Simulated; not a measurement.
Start of a relaxation of (Bi,La)2O2Se alloy cell Bi3LaO4Se2 (Bi2O2Se type start), prepared with a machine-learned potential:

```
CELL_PARAMETERS angstrom
      1.97718    -1.97920    -6.29475
     -0.00020    -7.91235    -0.00149
     -7.90699    -0.00020     0.00061
ATOMIC_POSITIONS crystal
  Bi 0.29795 0.67673 0.32413
  Bi 0.29902 0.67756 0.82480
  Bi 0.30724 0.17118 0.32644
  La 0.29123 0.17697 0.82433
  Bi 0.70098 0.82244 0.17520
  Bi 0.70205 0.82327 0.67587
  La 0.70877 0.32303 0.17567
  Bi 0.69276 0.32882 0.67356
  Se 0.99323 0.49353 0.50050
  Se 0.00089 0.49059 0.00087
  Se 0.00677 0.00647 0.49951
  Se 0.99911 0.00942 0.99913
  O  0.49652 0.62942 0.12501
  O  0.49460 0.63031 0.62279
  O  0.50567 0.12070 0.12829
  O  0.50435 0.12100 0.62368
  O  0.49565 0.37900 0.37632
  O  0.49433 0.37930 0.87171
  O  0.50540 0.86969 0.37721
  O  0.50348 0.87058 0.87499
```

Computed with PBE (plane waves to 420 eV, PAW). Scalar-relativistic, without spin–orbit coupling. Its k-point mesh 4×3×3, Fermi–Dirac width 0.01 eV.

Held fixed: nothing of the cell; free forces relaxed under 0.03 eV/Å.

What does it relax into, and how much energy is released?

The energy falls by 0.064 eV, and the end has space group P-1.

```
CELL_PARAMETERS angstrom
      1.97856    -1.97768    -6.23935
      0.00070    -7.91045     0.00012
     -7.90545     0.00070     0.00254
ATOMIC_POSITIONS crystal
  Bi 0.29537 0.67633 0.32275
  Bi 0.30180 0.67562 0.82550
  Bi 0.30732 0.17232 0.32693
  La 0.28120 0.18010 0.82153
  Bi 0.69820 0.82438 0.17450
  Bi 0.70463 0.82367 0.67725
  La 0.71880 0.31990 0.17847
  Bi 0.69268 0.32768 0.67307
  Se 0.99710 0.49785 0.49920
  Se 0.00347 0.49695 0.00143
  Se 0.00290 0.00215 0.50080
  Se 0.99653 0.00305 0.99857
  O  0.49722 0.62994 0.12563
  O  0.49823 0.62764 0.62315
  O  0.50189 0.12039 0.12890
  O  0.50279 0.12221 0.62216
  O  0.49721 0.37779 0.37784
  O  0.49811 0.37961 0.87110
  O  0.50177 0.87236 0.37685
  O  0.50278 0.87006 0.87437
```
